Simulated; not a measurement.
We consider YOF (P4/nmm, No. 129, 6 atoms in the cell; start mp-10219), described by PBEsol+SOC (plane waves, PAW).

Settings: plane-wave cutoff 520 eV, 10×10×6 k mesh (along the axes of the cell as run), Fermi–Dirac smearing 0.01 eV, PAW data made under PBE.

Cell (relaxed with PBEsol):

YFO is modelled in the tetragonal space group P4/nmm, origin choice 1 (No. 129), Pearson symbol tP6. Lattice parameters: a = b = 3.811 Å, c = 5.421 Å, α = β = γ = 90.00°. Y on 2c is surrounded by 4 O at 2.223 Å and 4 F at 2.466 Å. O on 2b has 4 Y at 2.223 Å (tetrahedral). F on 2a is coordinated by 4 Y at 2.466 Å (tetrahedral). (Neighbours: up to the widest gap in distance over summed covalent radii, below 1.35, at either atom; cation-cation and far metal-metal contacts left out.)

**Question.** Estimate the band gap and smallest direct gap on the k points sampled that the calculation returns.

**Answer.** 
- band gap = 5.03 eV (indirect)
- smallest direct gap on the k points sampled = 5.27 eV

The computed numbers hold no vibrational or temperature effects.

A start named mp-… is a Materials Project structure, which need not be a measured phase.

The program is an electronic-structure code.
